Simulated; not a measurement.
**metastable rock-salt NbN: the defect N vacancy (V_N)**

Computed with PBE, PAW (plane waves to 420 eV). Cell and caveats: 64-site cell; 4×4×4 shifted k-points; start: the N site; energies good to tenths of an eV; the relaxation kept the symmetry of the starting site.

Neighbours after relaxation, in Å: of the emptied site: Nb 2.10, Nb 2.10, Nb 2.10, Nb 2.10, Nb 2.10, Nb 2.10.

Formation energies E_f are those of the neutral cell. Chemical conditions: N-rich (Δμ(N) = 0.00 eV; only phases computed here count, gases as isolated molecules at 0 K); Nb-rich (Δμ(N) = -1.91 eV; only phases computed here count, gases as isolated molecules at 0 K). Reference phases: N: N2 molecule in a box.

| charge | moment (μB) | point group | largest move off a lattice site (Å) | E_f, N-rich (eV) | E_f, Nb-rich (eV) |
|---|---|---|---|---|---|
| 0 | not spin-polarised | Oh | 0.11 | 0.97 | -0.94 |

Point groups are those of the whole cell at tolerances of 0.03 and 0.1 Å ("near" where only the looser one holds); none is given for unsettled states.

All states together cost about 7 core-minutes (a rough figure).
